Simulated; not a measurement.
Start from a 24-atom supercell of BeO in the wurtzite structure (space group P6_3mc, No. 186; a = 2.693 Å, c = 4.373 Å) at its relaxed geometry.

Computed with PBEsol (PAW; 420 eV plane waves; no spin-orbit coupling).

One neutral defect a cell, atoms relaxed at fixed cell.

One change was made to it. Results:

| quantity | base | after |
|---|---|---|
| largest displacement of a host atom from its site in the perfect cell | – | 0.68 Å |
| total moment of the cell | – | 0.0 μB |
| pressure | 0.0 GPa | 35.8 GPa |
| gap of the supercell | 7.51 eV | 5.42 eV |

Which of these changes matches the shifts?
(A) Ba on a Be site
(B) Be vacancy, symmetric start
(C) O interstitial (started 1.49 Å from the nearest host atom), symmetric start

A, Ba on a Be site. For comparison, the pressure in the other runs: O interstitial (started 1.49 Å from the nearest host atom), symmetric start gives 14.9 GPa; Be vacancy, symmetric start gives 2.5 GPa.

Other magnetic orders, which the real material may have, were not ruled out. In so small a cell the defect repeats every few ångströms: this is an ordered compound, not a dilute defect. The mesh was chosen for an insulator and is coarse for the gapless case. Defects with a symmetric start kept the site's symmetry and may sit on a saddle; the others started slightly shaken. Seeded moments were not kept for Ba on a Be site and O interstitial (started 1.49 Å from the nearest host atom).
